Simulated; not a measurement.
This concerns the energy of one form of MoN over another. The value is E(A) − E(B), in meV per atom.

A: MoN (P-6m2), 2 atoms in the cell; this is a cell whose start was taken from, or built on, an entry of a structure database, and that this text hasn't matched to a measured one; metallic (partly filled levels) with PBE; spin state with PBE: run without spin, k-point mesh 12×18×18 on the run's own vectors.
```
MoN
1.0
    0.00000     0.00000     2.84919
    2.87241     0.00000     0.00000
   -1.43620     2.48758     0.00000
Mo N
1 1
Direct
  0.00000   0.00000   0.00000
  0.50000   0.66667   0.33333
```

B: MoN (NiAs type, P6₃/mmc), 4 atoms in the cell; metallic (partly filled levels) with PBE; spin state with PBE: run without spin, k-point mesh 18×18×6 on the run's own vectors.
```xyz
4
Lattice="2.8577 0.0000 0.0000 -1.4289 2.4749 0.0000 0.0000 0.0000 5.6899" Properties=species:S:1:pos:R:3 pbc="T T T"
Mo     0.0000     0.0000     0.0000
Mo     0.0000     0.0000     2.8450
N      1.4289     0.8250     1.4225
N      0.0000     1.6499     4.2675
```

Computed with an electronic-structure code (plane waves, PAW), the program's default PAW set, cutoff 420 eV. The structures are at rest with PBE. Neutral cells; Fermi-Dirac smearing of at most 0.05 eV in the solids, energies taken to zero width. A dispersion term (D3(BJ), or D4 for r2SCAN) was computed beside these levels and is taken off wherever the name lacks it. Space groups of crystals are read within 0.01 Å. Nuclei at rest; no vibrational terms. The d electrons get no Hubbard U. No phonons were computed, so the higher form may be unstable once its symmetry is let go.

Question: Estimate the value that PBE returns for this input.

Answer: 86 meV/atom for A less B, so MoN (NiAs type, P6₃/mmc) (B) lies lower.

The program is a code for electronic structure.
